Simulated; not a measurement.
Starting geometry of a relaxation of a model of amorphous Si16Al8O44, as a machine-learned potential (CHGNet) left it. It is a model cell: composition and starting density were chosen by hand, and all elements were melted together.

```
CELL_PARAMETERS angstrom
      9.30940     0.00000     0.00000
      0.00000     9.30940     0.00000
      0.00000     0.00000     9.30940
ATOMIC_POSITIONS crystal
  Si 0.38787 0.51752 0.38140
  Si 0.52932 0.94906 0.83791
  Si 0.43077 0.97130 0.52484
  Si 0.47566 0.33266 0.13275
  Si 0.62881 0.83204 0.09813
  Si 0.40548 0.29769 0.61798
  Si 0.85515 0.61045 0.12225
  Si 0.54204 0.57277 0.63029
  Si 0.08166 0.45052 0.66766
  Si 0.96125 0.32367 0.14977
  Si 0.32479 0.83997 0.06548
  Si 0.57999 0.08767 0.26870
  Si 0.12351 0.86891 0.56465
  Si 0.98111 0.07927 0.95991
  Si 0.03115 0.86564 0.17646
  Si 0.80349 0.53043 0.79820
  Al 0.71571 0.34048 0.46038
  Al 0.20741 0.54097 0.11477
  Al 0.95223 0.15673 0.66910
  Al 0.71237 0.23014 0.91755
  Al 0.21380 0.31750 0.90218
  Al 0.95109 0.10801 0.39249
  Al 0.93242 0.59806 0.49523
  Al 0.26074 0.67791 0.80273
  O  0.01213 0.68511 0.16816
  O  0.20378 0.90147 0.17422
  O  0.78759 0.35871 0.79974
  O  0.28005 0.89250 0.48605
  O  0.13717 0.14911 0.95914
  O  0.56917 0.38421 0.60248
  O  0.50136 0.43269 0.27666
  O  0.37194 0.93140 0.92333
  O  0.84955 0.21320 0.52510
  O  0.73187 0.71744 0.17910
  O  0.40673 0.14278 0.54411
  O  0.48976 0.63031 0.47311
  O  0.25420 0.68960 0.99626
  O  0.15704 0.81207 0.72599
  O  0.32427 0.40325 0.50263
  O  0.96996 0.91723 0.01995
  O  0.61124 0.33996 0.02993
  O  0.87987 0.07529 0.81722
  O  0.18128 0.50428 0.80094
  O  0.50401 0.90436 0.66979
  O  0.68781 0.62377 0.70865
  O  0.07549 0.41405 0.04906
  O  0.77346 0.51536 0.45626
  O  0.66503 0.99669 0.14453
  O  0.59474 0.10580 0.84798
  O  0.87338 0.20398 0.04568
  O  0.44097 0.16769 0.19240
  O  0.07347 0.46986 0.49812
  O  0.33115 0.39741 0.05109
  O  0.46675 0.79135 0.15229
  O  0.63315 0.83177 0.92234
  O  0.02892 0.23634 0.28005
  O  0.84115 0.60187 0.95060
  O  0.68472 0.21299 0.32504
  O  0.54068 0.96588 0.38949
  O  0.35574 0.28816 0.77897
  O  0.94399 0.56465 0.69733
  O  0.01238 0.76364 0.48467
  O  0.94200 0.95135 0.29442
  O  0.85016 0.45190 0.19481
  O  0.07178 0.28707 0.72743
  O  0.26304 0.58556 0.28505
  O  0.04747 0.03370 0.55531
  O  0.42307 0.61340 0.74572
```

All values below come from PBE, scalar-relativistic without spin-orbit coupling (plane waves to 420 eV, PAW). Sampling: the zone centre alone; Fermi-Dirac width 0.02 eV; no spin polarisation. The cell is held.

Bonds are counted up to Si-Si 2.60 Å, Si-Al 2.55 Å, Si-O 1.94 Å, Al-Al 2.66 Å, Al-O 2.24 Å, O-O 1.58 Å. Two cations that share two anions don't count as bonded, nor two that share one unless they lie closer than Si-Si 2.38 Å, Si-Al 2.48 Å, Al-Al 2.59 Å.

### Question
What does the relaxation do?

### Answer
The energy falls by 2 meV/atom in 7 steps, and the largest force component goes from 0.37 to 0.030 eV/Å. The calculation finished and met its thresholds. A later point on a denser mesh shows stress components of up to 7.6 GPa. Mean coordination at one set of cut-offs (metal atoms count anions alone where O, N, F or Cl are present): Si 4.00 to 4.00, Al 4.25 to 4.25, O 2.23 to 2.23.

### Question
Which 6 atoms move most, and how (Å, apart from the cell's own change and a common shift)?

### Answer

```
atom     dx     dy     dz
----  -----  -----  -----
O42    0.08  -0.11  -0.10
O64   -0.08  -0.04  -0.14
O35    0.16   0.02  -0.04
O25   -0.12   0.01   0.09
O57    0.01   0.14  -0.03
O59    0.12  -0.05   0.06
```
